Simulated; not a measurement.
## A computed series for CdSe: response to strain

The parent structure is CdSe in the zinc blende structure (space group F-43m, No. 216; a = 6.007 Å). Axes: x, y, z lie along the cube axes.

Strains are applied to the cell and any free atomic positions relax; under biaxial strain the out-of-plane vector relaxes too.

Computed with DFT with LDA, PAW potentials and a 420 eV plane-wave cutoff, no spin-orbit coupling.

```json
[
 {"biaxial strain, plane normal [111], relaxed out of plane (%)": "-2.5", "out-of-plane strain (%)": "2.36"},
 {"biaxial strain, plane normal [111], relaxed out of plane (%)": "-2.08", "out-of-plane strain (%)": "?"},
 {"biaxial strain, plane normal [111], relaxed out of plane (%)": "-1.67", "out-of-plane strain (%)": "1.57"},
 {"biaxial strain, plane normal [111], relaxed out of plane (%)": "-1.25", "out-of-plane strain (%)": "1.17"},
 {"biaxial strain, plane normal [111], relaxed out of plane (%)": "-0.83", "out-of-plane strain (%)": "0.79"},
 {"biaxial strain, plane normal [111], relaxed out of plane (%)": "-0.42", "out-of-plane strain (%)": "0.40"},
 {"biaxial strain, plane normal [111], relaxed out of plane (%)": "0", "out-of-plane strain (%)": "0.00"}
]
```

Problem. Fit ε⊥ = −νε + γε² (strains in %) to the rows shown and predict the withheld row.

Solution. Least squares on the printed values gives ν = 0.94 (the biaxial Poisson response) and γ = 0.001 (largest residual 0.01 %); this predicts 1.96 %, and the run gives 1.96 %, in agreement.

Whether these cells are dynamically stable was not tested.
